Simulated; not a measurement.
# zinc-blende BN: the defect Ca interstitial

Computed with PBE, PAW (plane waves to 420 eV). Cell: 64 sites, 2×2×2 repeats of a cell of 8 atoms; final energies on a 2×2×2 shifted mesh. Site at the start: void with 4N nearest. Energies of charged states are corrected for periodic images (point charge plus alignment at distant sites). Dielectric constants: PBE linear response of the host. Host gap at this level: 4.46 eV. These values are not converged in cell size to better than tenths of an eV. PBE underestimates the host's gap, which shifts levels and can delocalise carriers. Spin–orbit coupling is left out. Each state is the lowest found from its start.

Formation energies E_f are given with the Fermi level at the valence-band maximum. Chemical conditions: B-rich (Δμ(Ca) = -2.87 eV, bounded by CaB6 (Pm-3m); only phases computed here count, gases as isolated molecules at 0 K). Reference phases: Ca: fcc Ca.

The name describes the start; the neighbours show where the atoms ended.

Charges with a result: +2, +1, 0. Others weren't obtained, and one of them could lie lower, also by skipping a charge.

```
charge         moment (μB)  largest move off a lattice site (Å)                           neighbours of the last Ca atom of the defect at the end (Å)  image correction with alignment (eV)  E_f, B-rich (eV)
------  ------------------  -----------------------------------  ------------------------------------------------------------------------------------  ------------------------------------  ----------------
+2†     not spin-polarised                                 0.27                                                        N 1.84, N 1.84, N 1.84, N 1.84                                  2.64                 –
+1†                    1.0                                 0.77                                        N 1.88, N 1.92, N 1.95, B 1.99, B 2.00, B 2.03                                  0.94                 –
0†      not spin-polarised                                 0.84  N 1.86, B 1.93, N 1.94, B 1.95, N 2.03, B 2.06, N 2.16, B 2.21 (the shell may go on)                                  0.00             24.64
```

† Not settled in this cell, so no level is given: charge +2: a large or scattered potential alignment, level within 0.1 eV of a band edge or past it, an image correction of 2.6 eV; charge +1: carriers not clearly localised, a large or scattered potential alignment; charge 0: carriers not clearly localised.

Flagged in the runs: a doubtful potential alignment.
